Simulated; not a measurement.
## TiNi under load (space group P4/mmm): band-structure transport figures

```
CELL_PARAMETERS angstrom
      3.05942     0.00000     0.00000
      0.00000     3.05942     0.00000
      0.00000     0.00000     2.97031
ATOMIC_POSITIONS crystal
  Ti 0.50000 0.50000 0.50000
  Ni 0.00000 0.00000 0.00000
```

Method: PBEsol, rigid bands (plane waves, PAW, scalar-relativistic). Condition of this run: biaxial strain xx = yy = +3 %, z clamped. How the cell was made: cell and atoms relaxed with PBEsol, then loaded as said.

- density of states at the Fermi level = 2.88 states/(eV·cell), both spins
- bare Sommerfeld coefficient = 3.4 mJ/(mol of atoms·K²)
- Drude plasma energy = 5.6 (x), 5.6 (y), 5.8 (z) eV
- root-mean-square Fermi velocity = 3.5e5 m/s
- resistivity times τ = 15.4 (x), 15.4 (y), 14.5 (z) ×10⁻²² Ω·m·s

A metal at this level (no band gap); rigid bands, thermally averaged at 300 K, both spins. Spin-orbit coupling is left out. τ is one relaxation time for all states.

Computed structure with no diffraction record at hand here (it may be known, metastable or hypothetical): TiNi under load (space group P4/mmm). Treated as nonmagnetic (a ferromagnetic start lost its moment, other orders weren't tried): TiNi under load (space group P4/mmm).
